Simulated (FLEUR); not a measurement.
## How far to go with the k-point mesh: KCl (I4mm, 2 atoms in the cell)

```xyz
2
Lattice="0.0000 3.1356 3.1356 3.1356 0.0000 3.1356 3.1356 3.1356 0.0000" Properties=species:S:1:pos:R:3 pbc="T T T"
K      0.0000     0.0000     0.0500
Cl     3.1356     3.1356     3.1356
```

Method: PBE, all-electron FLAPW (FLEUR), scalar-relativistic valence.

Base settings: Kmax = 3.8 1/bohr; GmaxXC = 15.2 1/bohr; xcFunctional = pbe; jspins = 1; l_soc = F; mode = hist; fermiSmearingEnergy = 0.00073499 Htr; mesh (inpgen div1-3) = 3 3 3; inpgen gamma flag = false; Gmax = 15.2 1/bohr.

Moved along: kpt_gamma.

The second cell is the first with its lattice scaled by 0.98.

Only quantities that move along the ladder and can be compared are tabulated.

Core times come from one kind of shared machine, to one figure; runs under 30 s give none.

The starting cell has typed, rounded lattice constants, without a prior relaxation at this level. Its lattice was rescaled by up to half a per cent. One atom was moved a little off its site on purpose. Values depend on the basis (sphere radii, cutoffs, local orbitals), which need not be converged.

| kpt_div | free energy less the last step's (meV/atom) | energy of the compressed cell less the first (meV/atom) | gap on the mesh (eV) | core time / last (rough) |
|---|---|---|---|---|
| 2 2 2 | 36.15 | 24.95 | 5.223 | 0.1 |
| 3 3 3 | 1.47 | 20.29 | 5.256 | 0.1 |
| 4 4 4 | 0.09 | 19.87 | 5.258 | – |
| 5 5 5 | -0.01 | 20.06 | 5.258 | 0.2 |
| 7 7 7 | -0.05 | 20.02 | 5.258 | 0.3 |
| 9 9 9 | 0.01 | 19.93 | 5.258 | 0.6 |
| 10 10 10 | 0.00 | 19.97 | 5.258 | 0.6 |
| 12 12 12 | 0.00 | 19.97 | 5.258 | 0.8 |
| 14 14 14 | -0.01 | 19.97 | 5.258 | 0.9 |
| 18 18 18 | 0.00 | 19.96 | 5.258 | 1 |

Coarsest kpt_div that holds the energy of the compressed cell less the first within 2 meV/atom of the last step, with all finer ones: 3 3 3, at about 0.1 of the last step's time; the step before is off by 5.0 meV/atom.

Coarsest kpt_div that holds the free energy within 2 meV/atom of the last step, with all finer ones: 3 3 3, at about 0.1 of the last step's time; the step before is off by 36 meV/atom.

The energy difference between the two cells stays within 1 meV/atom of the last step's from 3 3 3 on, the total only from 4 4 4 on: much of the error is common to both cells and cancels.
